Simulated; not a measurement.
Consider ZnS in the zinc blende structure (space group F-43m, No. 216; a = 5.443 Å). Axes: x, y, z lie along the cube axes.

Structures relaxed with PBE (PAW; 420 eV plane waves; no spin-orbit coupling).

Base:

Simulated powder pattern, Cu Kα1, λ = 1.54056 Å (kinematic, ideal powder, no thermal factors, no anomalous dispersion; the 8 strongest lines at most, above 2 %, up to 2θ = 90°):

```json
[
 {"2θ (°)": "28.37", "I/Imax (%)": "100", "hkl": "(111)"},
 {"2θ (°)": "32.88", "I/Imax (%)": "12", "hkl": "(200)"},
 {"2θ (°)": "47.19", "I/Imax (%)": "61", "hkl": "(220)"},
 {"2θ (°)": "55.98", "I/Imax (%)": "41", "hkl": "(311)"},
 {"2θ (°)": "68.95", "I/Imax (%)": "9.2", "hkl": "(400)"},
 {"2θ (°)": "76.17", "I/Imax (%)": "16", "hkl": "(331)"},
 {"2θ (°)": "78.52", "I/Imax (%)": "3.5", "hkl": "(420)"},
 {"2θ (°)": "87.77", "I/Imax (%)": "19", "hkl": "(422)"}
]
```

Now apply this change: biaxial strain +2.08 %, plane normal [111], relaxed out of plane (Cartesian); in-plane vectors clamped, the third vector and the atoms free.

Problem. How do the reflections move or split?

Solution. 
Simulated powder pattern, Cu Kα1, λ = 1.54056 Å (kinematic, ideal powder, no thermal factors, no anomalous dispersion; the 8 strongest lines at most, above 2 %, up to 2θ = 90°):

```json
[
 {"2θ (°)": "27.89", "d (Å)": "3.196", "I/Imax (%)": "100", "hkl": "(111)"},
 {"2θ (°)": "28.72", "d (Å)": "3.106", "I/Imax (%)": "33", "hkl": "(1 -1 1)"},
 {"2θ (°)": "32.56", "d (Å)": "2.748", "I/Imax (%)": "16", "hkl": "(200)"},
 {"2θ (°)": "46.17", "d (Å)": "1.965", "I/Imax (%)": "42", "hkl": "(220)"},
 {"2θ (°)": "47.25", "d (Å)": "1.922", "I/Imax (%)": "39", "hkl": "(202)"},
 {"2θ (°)": "54.80", "d (Å)": "1.674", "I/Imax (%)": "14", "hkl": "(131)"},
 {"2θ (°)": "55.28", "d (Å)": "1.660", "I/Imax (%)": "29", "hkl": "(311)"},
 {"2θ (°)": "86.34", "d (Å)": "1.126", "I/Imax (%)": "13", "hkl": "(422)"}
]
```

The indices refer to the base's conventional cell; one index is shown for lines that coincide. The space group is now R3m (No. 160).

Whether these cells are dynamically stable was not tested.
